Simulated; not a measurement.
SiH3 on the (100) surface of germanium (p(2x2) alternately buckled dimers; a constructed slab, bottom: dihydride, held), one in a cell of 66 Å², started at the site 'top Ge'

Method: r2SCAN, at the PBE geometry and the start's symmetry (plane waves to 500 eV, PAW).

Slab: 44 atoms, 11.3 Å thick at the start with caps and adatoms under the adsorbate (thin: gaps and levels are the slab's own); k 3x3x1, smearing 0.01 eV, dipole-corrected; single point; on the structure that PBE left under its start's symmetry; spin-polarised, ending with about 0.3 μB a cell, a value that depends on the mesh; orders that need a larger cell were not tried, no spin-orbit, no U, no dispersion correction. The slab shows no gap over 0.04 eV on its mesh. The program's check for a lower electronic state was not made. At the end it is bonded to Ge. In PBE this state lies 0.05 eV over the lowest of the starts that converged ('hollow Ge-Ge-Ge over Ge at depth 3.0 Å').

* **adsorption energy against SiH4(g) − ½ H2(g) at the same level**: -0.50 eV
* **work function of the top face**: 4.32 eV
* **change of the step from the bottom to the top vacuum level, against the clean slab**: -0.074 eV
* **height of the binding atom over the mean of the host atoms within 0.3 Å of the top one**: 1.847 Å
* **nearest host atoms of the binding atom**: Ge at 2.41 Å, Ge at 4.08 Å, Ge at 4.08 Å
* **caution**: the clean host was not checked against rearrangement in a larger or rattled cell
* **note**: in the relaxation the adsorbate left its starting site by 0.6 Å
* **cost**: very roughly 70 core-minutes

A negative adsorption energy means that the adsorbate is more stable on the surface than in its reference.
